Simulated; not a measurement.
Start of a relaxation of (C)1/(BN)5 zinc blende (110) superlattice on C:

```yaml
crystal:
  lattice:
    - [2.52547, 0.00000, 0.00000]
    - [0.00000, 3.57155, 0.00000]
    - [0.00000, 0.00000, 7.75679]
  atoms:
    - { symbol: C, position: [0.00000, 0.00000, 0.00000] }
    - { symbol: C, position: [0.50000, 0.25000, 0.00000] }
    - { symbol: B, position: [0.50000, 0.50000, 0.16512] }
    - { symbol: N, position: [0.00000, 0.75000, 0.16512] }
    - { symbol: B, position: [0.00000, 0.00000, 0.33256] }
    - { symbol: N, position: [0.50000, 0.25000, 0.33256] }
    - { symbol: B, position: [0.50000, 0.50000, 0.50000] }
    - { symbol: N, position: [0.00000, 0.75000, 0.50000] }
    - { symbol: B, position: [0.00000, 0.00000, 0.66744] }
    - { symbol: N, position: [0.50000, 0.25000, 0.66744] }
    - { symbol: B, position: [0.50000, 0.50000, 0.83488] }
    - { symbol: N, position: [0.00000, 0.75000, 0.83488] }
```

Level of theory: PBE (plane waves to 420 eV, PAW). Spin–orbit coupling is left out. Its k-point mesh 9×7×3, Fermi–Dirac width 0.01 eV.

Held fixed: cell quantities a, b, angles; free forces relaxed under 0.02 eV/Å.

Problem. What does it relax into, and how much energy is released?

Solution. The energy falls by 0.122 eV, and the end has space group Pmm2, which the start had and the run cannot lower.

```yaml
crystal:
  lattice:
    - [2.52547, 0.00000, 0.00000]
    - [0.00000, 3.57155, 0.00000]
    - [0.00000, 0.00000, 7.71619]
  atoms:
    - { symbol: C, position: [0.00000, 0.99273, 0.00000] }
    - { symbol: C, position: [0.50000, 0.23057, 0.00000] }
    - { symbol: B, position: [0.50000, 0.49585, 0.16592] }
    - { symbol: N, position: [0.00000, 0.75161, 0.16410] }
    - { symbol: B, position: [0.00000, 0.00613, 0.33295] }
    - { symbol: N, position: [0.50000, 0.25567, 0.33474] }
    - { symbol: B, position: [0.50000, 0.50380, 0.50000] }
    - { symbol: N, position: [0.00000, 0.75438, 0.50000] }
    - { symbol: B, position: [0.00000, 0.00613, 0.66705] }
    - { symbol: N, position: [0.50000, 0.25567, 0.66526] }
    - { symbol: B, position: [0.50000, 0.49585, 0.83408] }
    - { symbol: N, position: [0.00000, 0.75161, 0.83590] }
```
